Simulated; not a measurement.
BP: response to strain

Start from BP in the zinc blende structure (space group F-43m, No. 216; a = 4.548 Å). Axes: x, y, z lie along the cube axes.

Strains are applied to the cell and any free atomic positions relax; under biaxial strain the out-of-plane vector relaxes too.

Calculations: unnamed code, PBE, PAW, cutoff 420 eV, scalar-relativistic without spin-orbit coupling.

Candidates:
(a) biaxial strain −1.00 %, plane normal [001], relaxed out of plane
(b) isotropic strain −1.87 %
(c) uniaxial strain ε_xx = −1.91 %
(d) isotropic strain +4.57 %

Notes on the quantities. energy relative to the base: free energy F.

**Question.** Order them by energy relative to the base, lowest first.

**Answer.** (a) biaxial strain −1.00 %, plane normal [001], relaxed out of plane (+2.9 meV/atom), (c) uniaxial strain ε_xx = −1.91 % (+4.6 meV/atom), (b) isotropic strain −1.87 % (+20 meV/atom), (d) isotropic strain +4.57 % (+98 meV/atom)

No phonon test of stability was made.
